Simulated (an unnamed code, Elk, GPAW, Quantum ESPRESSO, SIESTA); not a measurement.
Code comparison for CsAu (Pm-3m, 2 atoms in the cell)

Self-consistent single point.

```xyz
2
Lattice="4.1831 0.0000 0.0000 0.0000 4.1831 0.0000 0.0000 0.0000 4.1831" Properties=species:S:1:pos:R:3 pbc="T T T"
Cs     0.0000     0.0000     0.0000
Au     2.0915     2.0915     2.0915
```

Shared settings, as the unnamed code writes them: kpoints.mp_grid.grid = 5 5 5; scf.occupations.method = fermi_dirac; scf.occupations.width = 0.0037 Ry. Potentials and cutoffs stand in the table.

```
code                                                                                                                                      model  pressure (GPa)  gap on the mesh (eV)       cutoff
----------------  -----------------------------------------------------------------------------------------------------------------------------  --------------  --------------------  -----------
unnamed                                                                                                 PBEsol, default PAW files made with PBE           -0.26                 2.115      30.9 Ry
Quantum ESPRESSO                                                          PBEsol, PseudoDojo standard norm-conserving (PBESOL) pseudopotentials           -0.31                 2.120        80 Ry
SIESTA            GGA PBEsol, numerical atomic orbitals TZP, PseudoDojo PBEsol standard norm-conserving potentials (rewritten from UPF to PSML)           -0.78                 2.006  grid 350 Ry
Elk                                           PBEsol, all-electron FP-LAPW, Elk's shipped species files, APW+lo basis with extra local orbitals               –                 2.145     rgkmax 8
GPAW                                                                                      PBEsol, GPAW PAW datasets PBEsol (made by gpaw-setup)           -0.11                 2.080       600 eV
```

A dash marks a value that a program does not give, or that is left out as unsure.

Gaps are read on the mesh. Another mesh or the band path gives a smaller gap, so these values are not converged in the mesh.

On the unnamed code's run: spin-orbit coupling is off.

The spread over the programs that give each value: pressure within 0.67 GPa; gap on the mesh within 0.139 eV.

SIESTA uses small atom-centred bases, whose incompleteness enters pressures, forces and empty levels differently from a plane-wave cutoff. Elk treats all electrons, but the usual bases taken here (sphere radii, linearisation, local orbitals, empty states) were not tested for convergence, so the values are no reference for the others. The unnamed code's pressure is given at a fixed set of plane waves, as the other plane-wave codes print theirs.

On the base mesh (6 6 6) the same programs gave: the unnamed code pressure -0.21 GPa, gap on the mesh 0.811 eV; Quantum ESPRESSO pressure -0.26 GPa, gap on the mesh 0.820 eV; GPAW pressure -0.05 GPa, gap on the mesh 0.745 eV; Elk gap on the mesh 0.854 eV; SIESTA pressure -0.69 GPa, gap on the mesh 0.620 eV.

The values differ from the base mesh's, so the mesh still matters here: the table compares the programs at equal settings.

The starting cell comes from a database of computed structures (which also holds hypothetical and non-ambient phases and stackings), without a prior relaxation at this level. Its lattice was rescaled by a random factor within 2.5 % of one.

Left out of this page: CP2K (on another mesh); FLEUR (with a known weakness of the program).

Keys are those of the unnamed code.
